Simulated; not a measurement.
The starting structures come from a database of crystals and need not be the phases stable at ambient conditions.

 Where the default PAW files enter, the runs use the earlier of the program's two default sets.

## Evanescent states of RbBr (Pm-3m, CsCl type, not sure to be the ambient phase, 2 atoms a cell, 35.1 Å³ an atom) along the normal of (111)

Computed with r2SCAN (plane waves, PAW).

No gap correction and no spin-orbit coupling.

Energies count from the valence-band top; κ is the least over a 6×6 mesh across the current.

```tsv
E (eV)	κ (1/Å)	where
0.12	0.183	off Γ
0.34	0.249	Γ
0.57	0.282	Γ
0.81	0.306	Γ
1.03	0.322	Γ
1.26	?	Γ
1.50	?	Γ
1.73	?	Γ
1.96	?	Γ
2.19	?	Γ
2.42	?	Γ
2.65	?	Γ
2.88	?	Γ
3.10	?	Γ
3.33	?	Γ
3.56	?	Γ
3.79	0.267	Γ
4.03	0.241	Γ
4.25	0.209	Γ
4.49	0.166	Γ
4.71	0.098	Γ
```

Question: Complete the blanks.

Answer: 
- 1.26, κ (1/Å): 0.333
- 1.50, κ (1/Å): 0.341
- 1.73, κ (1/Å): 0.345
- 1.96, κ (1/Å): 0.346
- 2.19, κ (1/Å): 0.345
- 2.42, κ (1/Å): 0.342
- 2.65, κ (1/Å): 0.336
- 2.88, κ (1/Å): 0.328
- 3.10, κ (1/Å): 0.317
- 3.33, κ (1/Å): 0.304
- 3.56, κ (1/Å): 0.287
